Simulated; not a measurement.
In2HgTe4, pressure series

Take In$_{2}$HgTe$_{4}$ (space group I-4, No. 82) as the base.

```xyz
7
Lattice="-3.1157 3.1157 6.2023 3.1157 -3.1157 6.2023 3.1157 3.1157 -6.2023" Properties=species:S:1:pos:R:3 pbc="T T T"
In     0.0000     3.1157     3.1012
Hg     0.0000     0.0000     0.0000
Te     1.7527     1.3815     1.7335
Te     1.3815     4.4787    -1.7335
Te     1.3630     1.7342     7.9358
Te     1.7342    -1.3630     4.4688
In     0.0000     0.0000     6.2023
```

Cell and atoms are relaxed at each pressure.

The values are results of PBEsol, PAW, 420 eV (without spin-orbit coupling), not measurements.

Notes on the quantities. enthalpy: H = E + PV relative to the base's energy.

| case | band gap | enthalpy | density | width of the top valence band |
|---|---|---|---|---|
| base | 0.50 eV | – | 6.49 g/cm³ | 1.12 eV |
| pressure 0.9 GPa | 0.49 eV | +0.19 eV/atom | 6.69 g/cm³ | 1.22 eV |
| pressure 2.1 GPa | 0.47 eV | +0.44 eV/atom | 6.92 g/cm³ | 1.33 eV |
| pressure 4.5 GPa | 0.45 eV | +0.91 eV/atom | 7.29 g/cm³ | 1.49 eV |

Spin-orbit coupling, missing from the scalar runs, can matter with Hg and Te. Load acts through the strain it causes; cell and atoms are relaxed under it. Whether these cells are dynamically stable was not tested.
